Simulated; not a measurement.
# A constructed model of the (111)B surface of zinc-blende GaSb, Sb-terminated, 2x2 Mg adatom at T4 (bottom of the slab: 3 H on 4 bottom sites)

These are PBE (plane waves to 420 eV, PAW) values and carry that method's errors.

Slab: 36 atoms, 15.1 Å thick at the start with caps and adatoms; k 3x3x1, smearing 0.025 eV, dipole-corrected; 8 atoms held, the rest relaxed; start symmetry kept, larger cells not searched; spin-polarised, no spin-orbit, no U. The slab shows no gap over 0.04 eV on its mesh. The starting moment vanished. In PBE it is, or lies within 0.01 eV a 1x1 cell of, the lowest of the 2 structures of its composition computed so far; subsurface sites and larger cells were not tried.

```yaml
work_function_of_the_top_face: 4.28 eV
energy_released_by_relaxation: 0.95 eV
cost: around 70 core-minutes (rough)
```
